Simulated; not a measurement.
Ta: uniaxial stress, 1 GPa tension along x

Start from Ta in the bcc (W type) structure (space group Im-3m, No. 229; a = 3.321 Å; relaxed with 0.1 eV smearing). Axes: x, y, z lie along the cube axes.

Now apply this change: uniaxial stress, 1 GPa tension along x, with the cell and atoms free to relax against it.

Method: PBE/PAW, no spin-orbit coupling, earlier PAW set. Settings: 28×28×28 k-points, 0.1 eV Fermi–Dirac smearing.

```json
[
 {"quantity": "volume per atom", "base": "18.31 Å³", "changed": "18.34 Å³", "shift": "+0.03 Å³"},
 {"quantity": "space group", "base": "Im-3m (No. 229)", "changed": "I4/mmm (No. 139)", "shift": "–"},
 {"quantity": "shortest interatomic distance", "base": "2.876 Å", "changed": "2.877 Å", "shift": "+0.0017 Å"},
 {"quantity": "energy relative to the base (free energy F)", "base": "0 meV/atom", "changed": "+0.4 meV/atom", "shift": "+0.4 meV/atom"},
 {"quantity": "band gap", "base": "zero", "changed": "zero", "shift": "–"},
 {"quantity": "strain response (xx, yy, zz)", "base": "–", "changed": "(+0.71, −0.27, −0.27) %", "shift": "–"}
]
```

Beyond what the load breaks, stability against distortions was not tested. The final runs are not spin-polarised.
